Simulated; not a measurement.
The parent structure is BAsO4 (space group I-4, No. 82; a = 4.511 Å, c = 6.799 Å).

The change: cell and atoms relaxed at a pressure of 5 GPa.

Levels (PAW): PBEsol (420 eV, without spin-orbit coupling); PBEsol+SOC (420 eV, noncollinear with spin-orbit coupling).

The geometry is relaxed with PBEsol.

| Item | Value |
|---|---|
| PBEsol lowest conduction level above the VBM at special points | Γ 4.69 eV; N 5.84 eV; X 5.86 eV; P 5.89 eV |
| PBEsol width of the top valence band | 0.55 eV |
| PBEsol pressure | 5.00 GPa |
| PBEsol gap character | indirect, N → Γ |

With PBEsol+SOC at the same geometry, the lowest conduction level above the VBM at special points goes from Γ 4.69 eV; N 5.84 eV; X 5.86 eV; P 5.89 eV to Γ 4.69 eV; N 5.84 eV; X 5.86 eV; P 5.88 eV; the width of the top valence band stays essentially unchanged (0.55 eV against 0.54 eV); the pressure is nearly the same (5.00 GPa against 4.99 GPa); the gap character is still indirect, N → Γ.

Single points use the geometry relaxed with PBEsol. The spin-orbit shifts are approximate. Load acts through the strain it causes; cell and atoms are relaxed under it. Stability against distortions was not tested. Competing high-pressure phases were not computed.
